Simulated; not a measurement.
Here is the system:

```xyz
6
Lattice="4.0905 0.0000 0.0000 0.0000 4.0905 0.0000 0.0000 0.0000 20.7848" Properties=species:S:1:pos:R:3 pbc="T T T"
Br     1.0226    -1.0226     7.4291
Ag     3.0678     1.0226     7.5837
Br     3.0678    -3.0678    10.3924
Ag     5.1131    -1.0226    10.3924
Br     5.1131    -5.1131    13.3557
Ag     7.1583    -3.0678    13.2011
```

No spin polarisation.

The values are results of an electronic-structure code, r2SCAN, PAW, cutoff 500 eV, no spin-orbit coupling, not measurements. Γ-centred 8×8×1 mesh, Fermi–Dirac width 0.05 eV. The cell is a slab with vacuum along z.

What band gap does the calculation give?

1.47 eV.

What smallest direct gap does the calculation give?

2.87 eV.

Predict the layer's space group (with vacuum).

P4/mmm (No. 123).

What gap character does the calculation give?

Indirect, X → Γ.

No phonon test of stability was made. The cell was made from AgBr in the rock salt structure (space group Fm-3m, No. 225) by this change: a free-standing slab of 3 layers (6 atoms, 2 a layer) is cut normal to the z axis, with 15 Å of vacuum and the in-plane cell held at bulk.
